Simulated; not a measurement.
ZnSe, response to strain

Consider ZnSe in the zinc blende structure (space group F-43m, No. 216; a = 5.733 Å). Axes: x, y, z lie along the cube axes.

Strains are applied to the cell and any free atomic positions relax; under biaxial strain the out-of-plane vector relaxes too.

Calculations: Kohn–Sham DFT with the PBE functional, run with PAW and 420 eV plane waves, without spin-orbit coupling.

Notes on the quantities. pressure: mean of the normal stresses, compression positive.

```tsv
variant	shortest interatomic distance	electron mass	pressure
base	2.482 Å	0.090 mₑ (at Γ)	-0.01 GPa
biaxial strain −4.63 %, plane normal [001], relaxed out of plane	2.451 Å	0.10 mₑ out of plane, 0.091 mₑ in plane (at Γ)	2.63 GPa
biaxial strain −1.58 %, plane normal [001], relaxed out of plane	2.471 Å	0.092 mₑ (at Γ)	0.82 GPa
biaxial strain +0.85 %, plane normal [110], relaxed out of plane	2.487 Å	0.087 mₑ (at Γ)	-0.62 GPa
isotropic strain −0.49 %	2.470 Å	0.093 mₑ (at Γ)	0.86 GPa
isotropic strain +0.87 %	2.504 Å	0.084 mₑ (at Γ)	-1.39 GPa
isotropic strain +3.34 %	2.565 Å	___	___
uniaxial strain ε_yy = −1.76 %	2.468 Å	0.093 mₑ (at Γ)	1.04 GPa
uniaxial strain ε_zz = −4.05 %	2.449 Å	0.097 mₑ (at Γ)	2.53 GPa
tensor shear ε_yz = +2.84 %	2.467 Å	–	0.04 GPa
```

Question: Some entries are withheld; estimate them.

Answer: 
- isotropic strain +3.34 %, electron mass: 0.069 mₑ (at Γ)
- isotropic strain +3.34 %, pressure: -4.46 GPa

A biaxial case was relaxed in a doubled cell and then solved in the primitive one. The levels and masses belong to the bands next to the band gap. Masses are band curvatures over ±0.01 Å⁻¹ around the edge. Stability against distortions was not tested.
